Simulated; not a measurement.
Take CsPbCl3 in the cubic perovskite structure (space group Pm-3m, No. 221; a = 5.619 Å) as the base. Axes: x, y, z lie along the cube axes.

All numbers come from PBEsol, spin-orbit coupling left out.

For the base:

The volume per atom comes out as 35.48 Å³ and the valley order comes out as R along ⟨111⟩ 1.83 eV; Γ 3.24 eV.

Perturbation: tensile biaxial strain of 2.00 % in the plane normal to [111], as in epitaxy on a mismatched substrate; the out-of-plane cell vector and the atoms relax.

Q: How does this affect the volume per atom?

A: The volume per atom goes up by 0.43 Å³ (35.48 Å³ → 35.91 Å³).

Q: Estimate the effect on the valley order.

A: The valley order (the conduction-band levels at R and Γ, energy above the VBM, named in the base's zone) becomes R along [111] 1.76 eV; Γ 3.33 eV (base: R along ⟨111⟩ 1.83 eV; Γ 3.24 eV).

With Pb present, leaving out spin-orbit coupling can change the band edges. The levels and masses belong to the bands next to the band gap. No phonon test of stability was made. Many cubic perovskites are stable only at high temperature; tilts and polar distortions were not tested. This is not the structure that CsPbCl3 has at room temperature and ambient pressure.
